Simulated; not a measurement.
The parent structure is ZnS in the wurtzite structure (space group P6_3mc, No. 186; a = 3.845 Å, c = 6.306 Å). Axes: x lies along a and z along c of the hexagonal cell.

Calculations: PBE (PAW, without spin-orbit coupling), earlier PAW set.

For the base:

```
Property                            Value
-------------  --------------------------
Electron mass  0.16, 0.18, 0.18 mₑ (at Γ)
```

One thing is altered: uniaxial stress, 3 GPa compression along z, with the cell and atoms free to relax against it.

Task: What happens to the energy relative to the base, secant Young's modulus along z, mean lateral Poisson ratio and electron mass?

Result: The energy grows by 4.8 meV/atom; the secant Young's modulus along z comes out as 120 GPa; the mean lateral Poisson ratio is 0.25; the electron mass (principal values) changes from 0.16, 0.18, 0.18 mₑ (at Γ) to 0.17, 0.18, 0.18 mₑ (at Γ).

The levels and masses belong to the bands next to the band gap. Load acts through the strain it causes; cell and atoms are relaxed under it. Effective masses come from finite differences of ±0.01 Å⁻¹. Beyond what the load breaks, stability against distortions was not tested.
